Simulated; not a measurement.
Time series of an NVE run of MoTe2 (2H layers), cell Te48Mo24, with the crystal as the starting point [in the run: it stayed crystalline; density 7.78 g/cm³; under uneven stress (diagonal components 1.8 GPa apart); cell edges -1, +0, +1 % from the start crystal's]. All values below come from PBE + D3(BJ), large-core Te (plane waves, PAW). Free energies are counted from the first row's. On the run's last frame a denser k-mesh moved the forces by 0.094 eV/Å rms, the static pressure by -0.22 GPa and the free energy by -9 meV/atom, which is about how far such values are converged.

| t (fs) | F − F0 (eV) | E_kin (eV) | P (GPa) |
|---|---|---|---|
| 0.0 | 0.000 | 8.079 | -0.69 |
| 105.0 | -0.667 | 8.742 | 2.37 |
| 210.0 | 0.285 | 7.793 | -1.02 |
| 315.0 | -1.342 | 9.415 | 2.47 |
| 420.0 | 1.048 | 7.032 | -0.86 |
| 525.0 | -1.266 | 9.342 | 2.21 |
| 630.0 | -0.340 | 8.417 | -0.64 |
| 735.0 | -1.049 | 9.124 | 1.83 |
| 840.0 | -1.273 | 9.347 | -0.54 |
| 945.0 | -0.949 | 9.023 | 1.60 |
| 1050.0 | -1.538 | 9.610 | -0.24 |
| 1155.0 | -0.793 | 8.868 | 0.81 |
| 1260.0 | -0.543 | 8.619 | 0.56 |
| 1365.0 | -0.802 | 8.879 | 0.11 |
| 1470.0 | -0.915 | 8.989 | 1.27 |
| 1575.0 | 0.265 | 7.813 | -0.10 |
| 1680.0 | -1.543 | 9.616 | 1.44 |
| 1785.0 | -1.281 | 9.354 | -0.87 |
| 1890.0 | -1.546 | 9.619 | 1.88 |
| 1995.0 | -1.481 | 9.556 | -1.20 |
| 2100.0 | -1.788 | 9.859 | 1.87 |
| 2205.0 | -0.144 | 8.220 | -0.91 |
| 2310.0 | -0.724 | 8.798 | 2.06 |
| 2415.0 | -0.617 | 8.691 | -0.75 |
| 2520.0 | -0.867 | 8.943 | 2.08 |
| 2625.0 | 0.157 | 7.920 | -0.69 |
| 2730.0 | -0.718 | 8.793 | 1.87 |
| 2835.0 | -1.496 | 9.571 | -0.59 |
| 2940.0 | -1.225 | 9.300 | 1.45 |
| 3045.0 | -1.438 | 9.512 | -0.43 |
| 3150.0 | -0.955 | 9.027 | 1.32 |
| 3255.0 | -1.130 | 9.204 | 0.20 |

Q: Estimate the mean temperature and pressure of the run and judge its energy conservation.

A: With 3N − 3 = 213 degrees of freedom, T = 2⟨E_kin⟩/((3N − 3)k_B) = 953 ± 3 K over all steps; mean pressure 0.62 ± 0.05 GPa; F + E_kin drifts by 0.00 meV/atom per ps, negligible against the kinetic energy.
